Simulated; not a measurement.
Cl on the 1x1 (01-12) surface of corundum (cut with top plane 2 O), one in a 1x1 cell, energies for each (24.9 Å²). Energies are against ½ Cl2(g), without zero-point or thermal terms; each row is named by its start.

Host crystal: corundum, with a band gap (PBE, scalar-relativistic without spin-orbit coupling).

Level of theory: PBE (plane waves to 420 eV, PAW).

Model: 31-atom slab, 9.1 Å thick at the start under the adsorbate (thin: gaps and levels are the slab's own), 4x4x1 mesh, Fermi-Dirac 0.01 eV, dipole correction, 14 atoms held, the rest relaxed; each run with such symmetry as its start has; spin-polarised, no spin-orbit, no U, no dispersion correction.

A negative adsorption energy means that the adsorbate is more stable on the surface than in its reference. Starts that drift may end in the same place. Heights count from the host atoms within 0.3 Å of the top one.

| starting site | E_ads (eV) | height (Å) | nearest host atom (Å) | bonded to | change of the vacuum step (eV) | lateral drift (Å) | moment (μB) |
|---|---|---|---|---|---|---|---|
| top O | 0.06 | 1.81 | Al 2.30 | Al | 1.15 | 2.8 | 1.0 |
| top Al | 0.06 | 1.81 | Al 2.30 | Al | 1.16 | 1.4 | 1.0 |
| over O at depth 0.9 Å | 0.06 | 1.81 | Al 2.30 | Al | 1.17 | 1.3 | 1.0 |
| hollow beside O | 0.06 | 1.81 | Al 2.30 | Al | 1.15 | 2.2 | 1.0 |
| hollow beside Al | 0.06 | 1.81 | Al 2.30 | Al | 1.16 | 2.5 | 1.0 |
